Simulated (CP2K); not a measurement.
Convergence test for HfC (Fm-3m, 2 atoms in the cell)

```
HfC
1.0
    3.22188     0.00000     0.00000
    1.61094     2.79023     0.00000
    1.61094     0.93008     2.63065
Hf C
1 1
Direct
  0.00000   0.00000   0.00000
  0.50000   0.50000   0.50000
```

Method: PBEsol, GPW, DZVP-MOLOPT-SR-GTH basis, GTH-PBE potentials (GTH_POTENTIALS) (CP2K).

The starting cell comes from a database of computed structures (which also holds hypothetical and non-ambient phases and stackings), without a prior relaxation at this level. Its lattice was rescaled by a random factor within 2.5 % of one. Values carry the incompleteness of an atom-centred basis. The potentials were made for another functional than the one used. In the base run, with a pressure of about 6 GPa the cell is away from its equilibrium volume at this level.

Held fixed: CUTOFF = 500 Ry; REL_CUTOFF = 40 Ry; SMEAR/METHOD = FERMI_DIRAC; ELECTRONIC_TEMPERATURE = 580.23 K; XC_FUNCTIONAL = PBE:PBESOL; Hf/BASIS_SET = DZVP-MOLOPT-SR-GTH-q12; Hf/POTENTIAL = GTH-PBE-q12; C/BASIS_SET = DZVP-MOLOPT-SR-GTH-q4; C/POTENTIAL = GTH-PBE-q4; METHOD = GPW; EPS_DEFAULT = 1e-10; NGRIDS = 5; SCF_GUESS = ATOMIC; EPS_SCF = 1e-07; MAX_SCF = 100; ADDED_MOS = 4; MIXING/METHOD = BROYDEN_MIXING; MIXING/ALPHA = 0.2; MIXING/NBUFFER = 10.

One setting was refined from run 1 to run 7; energies are per atom, relative to the last run.

```json
[
 {"run": "1", "ΔF (meV/atom)": "10363.5", "pressure (GPa)": "105.43", "k-points": "1", "iterations": "51"},
 {"run": "2", "ΔF (meV/atom)": "664.1", "pressure (GPa)": "14.59", "k-points": "8", "iterations": "10"},
 {"run": "3", "ΔF (meV/atom)": "112.1", "pressure (GPa)": "5.86", "k-points": "14", "iterations": "11"},
 {"run": "4", "ΔF (meV/atom)": "27.8", "pressure (GPa)": "4.37", "k-points": "36", "iterations": "14"},
 {"run": "5", "ΔF (meV/atom)": "22.4", "pressure (GPa)": "6.27", "k-points": "63", "iterations": "14"},
 {"run": "6", "ΔF (meV/atom)": "2.8", "pressure (GPa)": "6.04", "k-points": "216", "iterations": "10"},
 {"run": "7", "ΔF (meV/atom)": "0.00", "pressure (GPa)": "5.93", "k-points": "172", "iterations": "12"}
]
```

Task: The k-point mesh was swept. Which CP2K mesh settings, from run 1 to run 7, would fit the k-point counts in the table? (Not every mesh was reduced by symmetry.)

Result: One answer among several that fit: KPOINTS/SCHEME, over default, MACDONALD 2 2 2 0.25 0.25 0.25, MONKHORST-PACK 3 3 3, MACDONALD 4 4 4 0.125 0.125 0.125, MONKHORST-PACK 5 5 5, MACDONALD 6 6 6 0.08333333333 0.08333333333 0.08333333333, MONKHORST-PACK 7 7 7.
